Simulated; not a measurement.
Starting structure for Au on the 1x1 (100) surface of monoclinic HfO2 (cut with top plane 2 O), one in a 1x1 cell, started at the site 'bridge O-O (span 5.2 Å)'.

Host crystal: monoclinic HfO2, with a band gap (PBE, scalar-relativistic without spin-orbit coupling).

```
CELL_PARAMETERS angstrom
      5.21201     0.00000     0.00000
      0.00000     5.35246     0.00000
      0.00000     0.00000    28.50000
ATOMIC_POSITIONS crystal
  O  0.18629 0.86339 0.33630
  O  0.31371 0.36339 0.33630
  Hf 0.07292 0.16028 0.37287
  Hf 0.42708 0.66028 0.37287
  O  0.73895 0.90072 0.39944
  O  0.76105 0.40072 0.39944
  O  0.24321 0.43921 0.42373
  O  0.25679 0.93921 0.42373
  Hf 0.55357 0.17504 0.45058
  Hf 0.94643 0.67504 0.45058
  O  0.66702 0.50181 0.48738
  O  0.83298 0.00181 0.48738
  O  0.16702 0.67450 0.51262
  O  0.33298 0.17450 0.51262
  Hf 0.05357 0.00128 0.54942
  Hf 0.44643 0.50128 0.54942
  O  0.74321 0.73711 0.57627
  O  0.75679 0.23711 0.57627
  O  0.23895 0.27559 0.60056
  O  0.26105 0.77559 0.60056
  Hf 0.57292 0.01603 0.62713
  Hf 0.92708 0.51603 0.62713
  O  0.68629 0.31293 0.66370
  O  0.81371 0.81293 0.66370
  Au 0.18629 0.31293 0.72125
```

These are PBE (plane waves to 420 eV, PAW) values and carry that method's errors.

Slab: 25 atoms, 9.3 Å thick at the start under the adsorbate (thin: gaps and levels are the slab's own); k 4x4x1, smearing 0.01 eV, dipole-corrected; 12 atoms held, the rest relaxed; no symmetry held; spin-polarised, no spin-orbit, no U, no dispersion correction. Held atoms (counted from 1): 1, 2, 3, 4, 5, 6, 7, 8, 9, 10, 11, 12.

Q: Which atoms move most when this structure relaxes, how far, and what energy is gained?

A: the energy falls by 0.61 eV. The run ends with a moment of 1.0 μB a cell. At the end it is bonded to 2 Hf + O. In PBE it is, or lies within 0.03 eV of, the lowest of the starts that converged. Moves over a fifth of the largest (Å, atoms counted from 1):

| atom | Δx | Δy | Δz |
|---|---|---|---|
| Au25 | 0.67 | 0.77 | -0.56 |

Path of the relaxation:

```tsv
step	E − E_final (eV)	largest force component (eV/Å)
1	0.610	0.921
2	0.433	0.498
4	0.184	0.531
5	0.094	0.250
7	0.022	0.173
8	0.006	0.105
10	0.000	0.033
11	0.000	0.017
```
